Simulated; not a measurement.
The parent structure is WSi$_{2}$ (space group I4/mmm, No. 139; a = 3.229 Å, c = 7.870 Å; relaxed with 0.1 eV smearing). Axes: x, y, z lie along a, b, c of the conventional cell.

Level of theory: PBE, PAW, cutoff 420 eV, no spin-orbit coupling, earlier PAW set.

Strains are applied to the cell and any free atomic positions relax; under biaxial strain the out-of-plane vector relaxes too.

One change was made to it. Results:

| quantity | base | after |
|---|---|---|
| pressure (mean of the normal stresses, compression positive) | 0.0 GPa | 17.4 GPa |
| energy relative to the base (free energy F) | 0 meV/atom | +93 meV/atom |

What was done to the base?
(A) isotropic strain +4.34 %
(B) isotropic strain −0.86 %
(C) biaxial strain −4.47 %, plane normal [001], relaxed out of plane
(D) tensor shear ε_xy = +0.87 %

C, biaxial strain −4.47 %, plane normal [001], relaxed out of plane. For comparison, the energy relative to the base in the other runs: isotropic strain −0.86 % gives +6.4 meV/atom; isotropic strain +4.34 % gives +136 meV/atom; tensor shear ε_xy = +0.87 % gives +2.6 meV/atom.

Stability against distortions was not tested. All final runs are without spin polarisation.
